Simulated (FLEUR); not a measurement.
## How far to go with the basis cutoff: ZrC (I4mm, 2 atoms in the cell)

```
ZrC
1.0
    0.00000     2.35705     2.35705
    2.35705     0.00000     2.35705
    2.35705     2.35705     0.00000
Zr C
1 1
Cartesian
  0.00000   0.00000   0.05000
  2.35705   2.35705   2.35705
```

Level of theory: PBE, all-electron FLAPW (FLEUR), scalar-relativistic valence.

Base settings: Kmax = 4.1 1/bohr; GmaxXC = 16.4 1/bohr; xcFunctional = pbe; jspins = 1; l_soc = F; mode = hist; fermiSmearingEnergy = 0.00367493 Htr; mesh (inpgen div1-3) = 4 4 4; inpgen gamma flag = true; Gmax = 16.4 1/bohr.

Moved along: Gmax, GmaxXC.

The second cell is the first with its lattice scaled by 0.98.

The mesh stays at the base's, so the ladder's end is converged at best in this setting alone.

Only quantities that move along the ladder and can be compared are tabulated.

Core times come from one kind of shared machine, to one figure; runs under 30 s give none.

The starting cell has typed, rounded lattice constants, without a prior relaxation at this level. Its lattice was rescaled by up to half a per cent. One atom was moved a little off its site on purpose. Values depend on the basis (sphere radii, cutoffs, local orbitals), which need not be converged.

```tsv
Kmax	free energy less the last step's (meV/atom)	energy of the compressed cell less the first (meV/atom)	largest difference of a force vector from the last step's (eV/Å)	core time / last (rough)
2.43 1/bohr	3482.19	-159.33	0.244	–
2.59 1/bohr	2499.30	-38.94	0.215	–
2.75 1/bohr	1763.75	4.78	0.222	–
2.9 1/bohr	1140.89	55.92	0.007	–
3.04 1/bohr	806.28	54.55	0.036	–
3.18 1/bohr	535.74	22.82	0.045	–
3.43 1/bohr	270.59	11.41	0.010	–
3.67 1/bohr	148.26	29.55	0.001	–
3.89 1/bohr	85.30	26.19	0.004	–
4.1 1/bohr	43.40	35.79	0.005	0.5
4.3 1/bohr	27.60	28.02	0.001	0.4
4.49 1/bohr	14.96	29.14	0.001	0.4
4.76 1/bohr	7.14	29.07	0.002	0.5
5.02 1/bohr	2.96	30.04	0.001	0.5
5.42 1/bohr	0.00	30.13	0.000	1
```

Coarsest Kmax that holds the forces within 0.005 eV/Å of the last step, with all finer ones: 4.3 1/bohr, at about 0.4 of the last step's time; the step before is just past that tolerance, though it rounds to 0.005 eV/Å.

Coarsest Kmax that holds the free energy within 5 meV/atom: not settled: the last two steps still differ by 3.0 meV/atom, over half the tolerance, so the ladder does not show it.

Coarsest Kmax that holds the energy of the compressed cell less the first within 0.5 meV/atom of the last step, with all finer ones: 5.02 1/bohr; the step before is off by 1.1 meV/atom.

Two neighbours can agree and both be off: 4.49 1/bohr and 4.76 1/bohr differ by 0.07 meV/atom in the energy of the compressed cell less the first, yet both lie about 1 meV/atom from the last step.
